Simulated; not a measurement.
# A computed series for SiC: response to strain

The parent structure is SiC in the wurtzite structure (space group P6_3mc, No. 186; a = 3.0760 Å, c = 5.0478 Å). Axes: x lies along a and z along c of the hexagonal cell.

Strains are applied to the cell and any free atomic positions relax; under biaxial strain the out-of-plane vector relaxes too; under stress the whole cell relaxes.

Computed with Kohn–Sham DFT with the PBEsol functional, run with PAW and 420 eV plane waves, scalar-relativistic without spin-orbit coupling, earlier PAW set.

Notes on the quantities. pressure: mean of the normal stresses, compression positive.

| change | gap character | smallest direct gap | electron mass | pressure |
|---|---|---|---|---|
| base | indirect, Γ → K | 3.86 eV | 0.26 mₑ along c, 0.43 mₑ across (at K) | 0.01 GPa |
| biaxial strain +0.85 %, plane normal [001], relaxed out of plane | indirect, Γ → K | 3.75 eV | 0.26 mₑ out of plane, 0.43 mₑ in plane (at K) | -3.29 GPa |
| isotropic strain −0.79 % | indirect, Γ → K | 3.91 eV | 0.26 mₑ along c, 0.42 mₑ across (at K) | 5.56 GPa |
| uniaxial strain ε_yy = −1.68 % | indirect, Γ → Σ₀ | 3.89 eV | 0.26 mₑ along z, 0.42 mₑ across (off the base's special points) | 3.93 GPa |
| uniaxial stress, 2 GPa compression along x | indirect, Γ → C₀ | 3.87 eV | 0.26 mₑ along z, 0.43 mₑ across (at K) | – |

Masses are band curvatures over ±0.01 Å⁻¹ around the edge. Beyond what the load breaks, stability against distortions was not tested. k-point labels in the gap column follow each cell's own Brillouin zone, those in the mass column the base's. Σ₀ and C₀ are the zone corners that K turns into once the load breaks the hexagonal symmetry, so the conduction-band minimum stays in the same valley throughout.
